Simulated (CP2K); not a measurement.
## A self-consistent single point of Te2Mo3WSe4S2 (P3m1, 12 atoms in the cell) with CP2K

Method: LDA (Pade form), GPW, DZVP-MOLOPT-SR-GTH basis, GTH-PADE potentials (GTH_POTENTIALS) run with CP2K 2026.2.

The input file:

```
&GLOBAL
  PROJECT te2mo3w(se2s)2
  RUN_TYPE ENERGY_FORCE
  PRINT_LEVEL LOW
&END GLOBAL
&FORCE_EVAL
  METHOD Quickstep
  STRESS_TENSOR ANALYTICAL
  &DFT
    BASIS_SET_FILE_NAME BASIS_MOLOPT
    POTENTIAL_FILE_NAME GTH_POTENTIALS
    &QS
      METHOD GPW
      EPS_DEFAULT 1E-10
    &END QS
    &MGRID
      CUTOFF 500
      REL_CUTOFF 50
      NGRIDS 5
    &END MGRID
    &SCF
      SCF_GUESS ATOMIC
      EPS_SCF 1E-6
      MAX_SCF 100
      ADDED_MOS 17
      &DIAGONALIZATION
        ALGORITHM STANDARD
      &END DIAGONALIZATION
      &MIXING
        METHOD BROYDEN_MIXING
        ALPHA 0.2
        NBUFFER 10
        BETA 1.5
      &END MIXING
      &SMEAR ON
        METHOD METHFESSEL_PAXTON
        SIGMA [eV] 0.2
      &END SMEAR
    &END SCF
    &KPOINTS
      SCHEME MONKHORST-PACK 11 11 1
    &END KPOINTS
    &XC
      &XC_FUNCTIONAL PADE
      &END XC_FUNCTIONAL
    &END XC
    &PRINT
      &MO
        EIGENVALUES T
        OCCUPATION_NUMBERS T
        NDIGITS 8
        FILENAME mo
        &EACH
          QS_SCF 0
        &END EACH
        ADD_LAST NUMERIC
      &END MO
      &MULLIKEN OFF
      &END MULLIKEN
    &END PRINT
  &END DFT
  &SUBSYS
    &CELL
      A 3.34251000 0.00000000 0.00000000
      B -1.67125500 2.89469900 0.00000000
      C 0.00000000 0.00000000 39.92949000
      PERIODIC XYZ
    &END CELL
    &COORD
      Te      -0.00000167     1.92980030    16.85104337
      Te      -0.00000167     1.92980030    20.64434492
      Mo       0.00000000     0.00000000     3.75137559
      Mo       0.00000000     0.00000000    18.74729485
      Mo      -0.00000167     1.92980030    11.21579445
      W       -0.00000167     1.92980030    26.29716282
      Se       0.00000000     0.00000000    12.88205206
      Se       0.00000000     0.00000000    27.97140633
      Se       0.00000000     0.00000000     9.54554388
      Se       0.00000000     0.00000000    24.62451648
      S       -0.00000167     1.92980030     2.23445426
      S       -0.00000167     1.92980030     5.26669973
    &END COORD
    &KIND Te
      BASIS_SET DZVP-MOLOPT-SR-GTH-q6
      POTENTIAL GTH-PADE-q6
    &END KIND
    &KIND Mo
      BASIS_SET DZVP-MOLOPT-SR-GTH-q14
      POTENTIAL GTH-PADE-q14
    &END KIND
    &KIND W
      BASIS_SET DZVP-MOLOPT-SR-GTH-q14
      POTENTIAL GTH-PADE-q14
    &END KIND
    &KIND Se
      BASIS_SET DZVP-MOLOPT-SR-GTH-q6
      POTENTIAL GTH-PADE-q6
    &END KIND
    &KIND S
      BASIS_SET DZVP-MOLOPT-SR-GTH-q6
      POTENTIAL GTH-PADE-q6
    &END KIND
  &END SUBSYS
  &PRINT
    &FORCES ON
    &END FORCES
    &STRESS_TENSOR ON
    &END STRESS_TENSOR
  &END PRINT
&END FORCE_EVAL
```

Output, abridged:

```
 GLOBAL| Method name                                                        CP2K
 GLOBAL| Project name                                             te2mo3w(se2s)2
 GLOBAL| Run type                                                   ENERGY_FORCE

 TOTAL NUMBERS AND MAXIMUM NUMBERS

  Total number of            - Atomic kinds:                                   5
                             - Atoms:                                         12
                             - Shell sets:                                    12
                             - Shells:                                        72
                             - Primitive Cartesian functions:                 61
                             - Cartesian basis functions:                    236
                             - Spherical basis functions:                    208

  Maximum angular momentum of- Orbital basis functions:                        3
                             - Local part of the GTH pseudopotential:          2
                             - Non-local part of the GTH pseudopotential:      4

 SCF PARAMETERS         Density guess:                                    ATOMIC
                        max_scf:                                             100
                        max_diis:                                              4
                        eps_scf:                                        1.00E-06
                        eps_diis:                                       1.00E-01
                        eps_eigval:                                     1.00E-05
                        level_shift [a.u.]:                             0.000000
                        added MOs                                        17    0
                        Mixing method:                            BROYDEN_MIXING
                                                charge density mixing in g-space
                        Smear method:                          METHFESSEL_PAXTON
                        Smearing width (sigma) [a.u.]:                  7.35E-03
                        Accuracy threshold:                             1.00E-10
                        No outer SCF

 Extrapolation method: initial_guess

 Number of electrons:                                                        104
 Number of occupied orbitals:                                                 52
 Number of molecular orbitals:                                                69

 Number of orbital functions:                                                208
 Number of independent orbital functions:                                    208

 SCF WAVEFUNCTION OPTIMIZATION

  Step     Update method      Time    Convergence         Total energy    Change
     1 NoMix/Diag. 0.20E+00      -     1.30521400      -349.1474133722 -3.49E+02
     2 Broy./Diag. 0.20E+00      -     0.07176564      -354.1835919058 -5.04E+00
     3 Broy./Diag. 0.20E+00      -     0.22690406      -351.6579714624  2.53E+00
     4 Broy./Diag. 0.20E+00      -     0.05667582      -347.9389604918  3.72E+00
     5 Broy./Diag. 0.20E+00      -     0.05720768      -348.4755206289 -5.37E-01
     6 Broy./Diag. 0.20E+00      -     0.03106828      -347.7930394394  6.82E-01
     7 Broy./Diag. 0.20E+00      -     0.01552700      -347.9874153754 -1.94E-01
   [... 22 lines left out ...]
    30 Broy./Diag. 0.20E+00      -     0.00000306      -348.0391455611 -6.87E-06
    31 Broy./Diag. 0.20E+00      -     0.00000307      -348.0391583481 -1.28E-05
    32 Broy./Diag. 0.20E+00      -     0.00000171      -348.0391631725 -4.82E-06
    33 Broy./Diag. 0.20E+00      -     0.00000220      -348.0391611077  2.06E-06
    34 Broy./Diag. 0.20E+00      -     0.00000045      -348.0391611737 -6.60E-08

  *** SCF run converged in    34 steps ***

  Electronic density on regular grids:       -103.9999999997        0.0000000003
  Core density on regular grids:              103.9999999878       -0.0000000122
  Total charge density on r-space grids:       -0.0000000120
  Total charge density g-space grids:          -0.0000000120

  Overlap energy of the core charge distribution:               0.00000000862177
  Self energy of the core charge distribution:               -651.47076358508150
  Core Hamiltonian energy:                                    146.41444524341557
  Hartree energy:                                             204.41076538353923
  Exchange-correlation energy:                                -47.39376623693448
  Smearing free energy correction:                              0.00015801168287
  Fermi energy:                                                 0.13390186895423

  Total energy:                                              -348.03916117365867

 ENERGY| Total FORCE_EVAL ( QS ) energy [hartree]           -348.039161744951343

 FORCES| Atomic forces [hartree/bohr]
 FORCES|   Atom     x               y               z               |f|
 FORCES|      1  2.22296857E-07 -1.43116580E-07  6.93279219E-03   6.93279219E-03
 FORCES|      2  2.22148383E-07 -1.42216534E-07 -6.78021410E-03   6.78021411E-03
 FORCES|      3 -5.37452430E-07  3.30932672E-07  1.28751354E-04   1.28752901E-04
 FORCES|      4 -4.44217501E-07  2.85180305E-07  3.04147522E-04   3.04147980E-04
 FORCES|      5  5.22245651E-07 -3.16831477E-07 -6.72612578E-04   6.72612855E-04
 FORCES|      6  5.33956300E-07 -3.95629741E-07 -6.07945967E-04   6.07946330E-04
 FORCES|      7 -2.66078219E-07  1.60468617E-07 -9.99490330E-03   9.99490330E-03
 FORCES|      8 -2.66942288E-07  2.07667093E-07 -1.58807346E-02   1.58807346E-02
 FORCES|      9 -2.63983674E-07  1.59977059E-07  1.12024097E-02   1.12024097E-02
 FORCES|     10 -2.67923300E-07  1.88794970E-07  1.40728249E-02   1.40728249E-02
 FORCES|     11  2.68583341E-07 -1.65908077E-07  9.07866759E-03   9.07866760E-03
 FORCES|     12  2.69447880E-07 -1.64746344E-07 -7.77844093E-03   7.77844094E-03
 FORCES| Sum    -7.91900038E-09  4.57196171E-09  4.74183401E-06
 FORCES| Total atomic force                                       4.74184282E-06

 STRESS| Analytical stress tensor [bar]
 STRESS|                        x                   y                   z
 STRESS|      x       -4.16139104544E+04  -1.65099744983E-01  -2.54067809800E-04
 STRESS|      y       -1.65099744983E-01  -4.16142170745E+04   6.82455298070E-03
 STRESS|      z       -2.54067809800E-04   6.82455298070E-03  -3.85437657573E+04
 STRESS| 1/3 Trace                                            -4.05906310954E+04
```

The run converged in 34 iterations.

The starting cell comes from a database of computed structures (which also holds hypothetical and non-ambient phases and stackings), without a prior relaxation at this level. Spin polarisation is off. Values carry the incompleteness of an atom-centred basis. The cell holds a stack of four layers (MoS2, MoSe2, MoTe2 and WSe2) with a wide vacuum gap along z, so it has no equilibrium volume in the bulk sense. The pressure of about -4 GPa is averaged over the vacuum too, and shows that the layers would contract at this level, in the plane and in thickness.

Cost on one core of a shared machine: roughly 5 min.
